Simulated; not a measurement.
What biaxial strain +2.08 %, plane normal [111], relaxed out of plane does to SrO

Base system: SrO in the rock salt structure (space group Fm-3m, No. 225; a = 5.195 Å). Axes: x, y, z lie along the cube axes.

Perturbation: tensile biaxial strain of 2.08 % in the plane normal to [111], as in epitaxy on a mismatched substrate; the out-of-plane cell vector and the atoms relax.

Calculations: PBE, PAW, 420 eV (no SOC). Γ-centred 11×11×11 mesh, Fermi–Dirac width 0.05 eV.

The space group becomes R-3m (No. 166) (base: Fm-3m (No. 225)) and the shortest interatomic distance grows by 0.0252 Å to 2.623 Å. The energy goes up by 8.0 meV/atom and the pressure (mean of the normal stresses, compression positive) goes from zero to -2.28 GPa. The band gap drops by 0.05 eV to 3.28 eV and the gap character comes out as indirect, Γ → F. The smallest direct gap drops by 0.01 eV to 3.41 eV and the hole mass is 0.50 mₑ out of plane, 1.4 mₑ in plane (at Γ). The valence-band top at Γ (three highest levels, from the VBM) changes from 0.00, 0.00, 0.00 eV to 0.00, -0.07, -0.07 eV and the out-of-plane strain comes out as -1.28 %. The ratio −ε⊥/ε∥ is 0.62.

Effective masses come from finite differences of ±0.01 Å⁻¹. Whether these cells are dynamically stable was not tested. Labels are those of the standard path for the cell's own space group.
